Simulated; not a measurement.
The reference is BeTe in the zinc blende structure (space group F-43m, No. 216; a = 5.664 Å). Axes: x, y, z lie along the cube axes.

All numbers come from plane-wave PAW DFT at the PBE level (unnamed code 420 eV), no spin-orbit coupling.

Strains are applied to the cell and any free atomic positions relax; under biaxial strain the out-of-plane vector relaxes too.

One change was made to it. Results:

| quantity | base | after |
|---|---|---|
| shortest interatomic distance | 4.634 bohr | 4.615 bohr |
| band gap | 2.03 eV | 1.93 eV |
| energy relative to the base (free energy F) | 0 meV/atom | +1.5 meV/atom |

**Question.** Which change produced these results?
(A) biaxial strain +0.50 %, plane normal [001], relaxed out of plane
(B) biaxial strain −1.00 %, plane normal [001], relaxed out of plane
(C) biaxial strain −1.50 %, plane normal [001], relaxed out of plane
(D) biaxial strain −0.50 %, plane normal [001], relaxed out of plane
(E) biaxial strain −3.00 %, plane normal [001], relaxed out of plane

**Answer.** B, biaxial strain −1.00 %, plane normal [001], relaxed out of plane. For comparison, the band gap in the other runs: biaxial strain −0.50 %, plane normal [001], relaxed out of plane gives 1.98 eV; biaxial strain −3.00 %, plane normal [001], relaxed out of plane gives 1.71 eV; biaxial strain +0.50 %, plane normal [001], relaxed out of plane gives 1.97 eV; biaxial strain −1.50 %, plane normal [001], relaxed out of plane gives 1.87 eV.

Spin-orbit coupling, missing from the scalar runs, can matter with Te. Whether these cells are dynamically stable was not tested.
